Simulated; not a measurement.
Cells marked so need not be the phases stable at ambient conditions, and some may be hypothetical.

 Where the default PAW files enter, the runs use the earlier of the program's two default sets.

By PBEsol, each system below comes out a metal.

G/A = (e²/h) × open channels of both spins per area, as a mean over 0.1 eV about the Fermi level, without spin-orbit coupling, for the cells as given.

A. Si$_{2}$Rh$_{3}$ (P-3m1, not sure to be the ambient phase, 5 atoms a cell, 13.8 Å³ an atom, -2 GPa at this level), current normal to (110)
B. Ti3Ge (I-4, not sure to be the ambient phase, 16 atoms a cell, 16.7 Å³ an atom, -4 GPa at this level), current normal to (100)
C. Pd (Im-3m, bcc (W type), not sure to be the ambient phase, 1 atom a cell, 15.5 Å³ an atom, -10 GPa at this level), current normal to (111)
D. Al (P6_3/mmc, hcp (Mg type), not sure to be the ambient phase, 2 atoms a cell, 16.7 Å³ an atom), current normal to (111)
E. W2C (P-3m1, not sure to be the ambient phase, 3 atoms a cell, 12.7 Å³ an atom, -10 GPa at this level), current normal to (111)

**Question.** Put the candidates in order of ballistic conductance per area, lowest first, for PBEsol.

**Answer.** B (0.26 × 10¹⁵ S/m²), A (0.56 × 10¹⁵ S/m²), E (0.96 × 10¹⁵ S/m²), D (1.5 × 10¹⁵ S/m²), C (1.7 × 10¹⁵ S/m²)
